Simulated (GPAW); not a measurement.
GPAW run on Os (P1, 4 atoms in the cell): self-consistent single point.

Method of the run: PBE, GPAW PAW datasets PBE (gpaw-data 1.0.1) (plane waves; GPAW).

The change in words: atoms moved at random. Reference geometry:
```
Os
1.0
    2.74343     0.00000     0.00000
   -1.37171     2.37588     0.00000
    0.00000     0.00000     8.82699
Os
4
Direct
  0.00000   0.00000   0.00000
  0.00000   0.00000   0.50000
  0.33333   0.66667   0.25000
  0.66667   0.33333   0.75000
```

Reference input (self-consistent single point, DFT PBE, plane waves, GPAW PAW datasets PBE (gpaw-data 1.0.1)): mode = pw; ecut = 600 eV; xc = PBE; kpts = 9 9 3; mesh shift (steps) = 0 0 0; occupations.name = methfessel-paxton; occupations.width = 0.1 eV; occupations.order = 0; nbands = -12; symmetry.symmorphic = false; symmetry.tolerance = 0.0005; maxiter = 120. This run's input differs from it in these lines:

```diff
@@ -8,6 +8,6 @@
                     [0.000000, 0.000000, 8.826990]],
-              scaled_positions=[[0.000000, 0.000000, 0.000000],
-                                [0.000000, 0.000000, 0.500000],
-                                [0.333333, 0.666667, 0.250000],
-                                [0.666667, 0.333333, 0.750000]],
+              scaled_positions=[[-0.013740, -0.015714, -0.005362],
+                                [0.035486, 0.019043, 0.496638],
+                                [0.315243, 0.669016, 0.252963],
+                                [0.663010, 0.327655, 0.755760]],
               pbc=True)
```

Log, with long lists cut:

```
     iter     time        total  log10-change:
                         energy   eigst   dens
iter:   1 --:--:--   -44.821703
iter:   2 --:--:--   -44.842825   -0.75  -1.41
iter:   3 --:--:--   -44.301870   -1.11  -1.41
iter:   4 --:--:--   -44.238387   -2.56  -2.03
iter:   5 --:--:--   -44.213143   -2.87  -2.07
iter:   6 --:--:--   -44.289773   -2.16  -2.05
iter:   7 --:--:--   -44.249110   -3.19  -2.22
iter:   8 --:--:--   -44.256466   -2.83  -2.51
iter:   9 --:--:--   -44.255074c  -4.16  -2.86
iter:  10 --:--:--   -44.255794c  -4.13  -3.05
iter:  11 --:--:--   -44.255728c  -4.63  -3.20
iter:  12 --:--:--   -44.255580c  -5.23  -3.25
iter:  13 --:--:--   -44.255432c  -5.44  -3.36
iter:  14 --:--:--   -44.255408c  -5.84  -3.58
iter:  15 --:--:--   -44.255395c  -5.87  -3.79
iter:  16 --:--:--   -44.255388c  -6.27  -4.02c
iter:  17 --:--:--   -44.255389c  -7.12  -4.16c
iter:  18 --:--:--   -44.255390c  -7.30  -4.21c
iter:  19 --:--:--   -44.255392c  -7.41c -4.42c
Converged after 19 iterations.

Dipole moment: (-1.168800, -0.166892, 2.827078) |e|*Ang

Energy contributions relative to reference atoms: (reference = -1875695.828154)

Kinetic:         +3.596346
Potential:       -8.304060
External:        +0.000000
XC:             -38.830559
Entropy (-ST):   -0.020269
Local:           -0.706984
SIC:             +0.000000
--------------------------
Free energy:    -44.265526
Extrapolated:   -44.255392

Showing only first 2 kpts
 Kpt  Band  Eigenvalues  Occupancy
  0    26     12.86252    2.00000
  0    27     14.30361    2.00000
  0    28     14.47819    2.00000
  0    29     15.07838    1.98218

  1    26     12.71531    2.00000
  1    27     14.12531    2.00000
  1    28     14.55520    2.00000
  1    29     14.71727    2.00000

Fermi level: 15.24592

No gap
No difference between direct/indirect transitions
Energy (eV): -44.255392

Forces in eV/Ang:
  0 Os   -0.02195    0.18741    1.11191
  1 Os   -0.59833   -0.25869    0.76356
  2 Os    0.57805    0.00625   -0.64660
  3 Os    0.04271    0.06513   -1.22832

Stress tensor:
     0.017004     0.007406     0.002892
     0.007406     0.014418    -0.001234
     0.002892    -0.001234     0.006342
Stress (GPa, Voigt): [ 2.7243  2.31    1.0161 -0.1977  0.4633  1.1866]
```

The run converged in 19 iterations. GPAW prints stress with tension positive. Against the reference run the free energy rises by 30.5 meV/atom, the pressure goes from -3.59 to -2.02 GPa and the largest force goes from 0.000 to 1.231 eV/Å.

The starting cell was generated: these elements placed on a structure prototype, without a prior relaxation; it need not be a known phase or ordering of this composition. Its lattice was rescaled by a random factor within 2.5 % of one. For this run, on top of that: atoms moved at random. Spin polarisation is off. Forces in this geometry exceed 1 eV/Å.

Cost on one core of a shared machine: roughly 2 min.
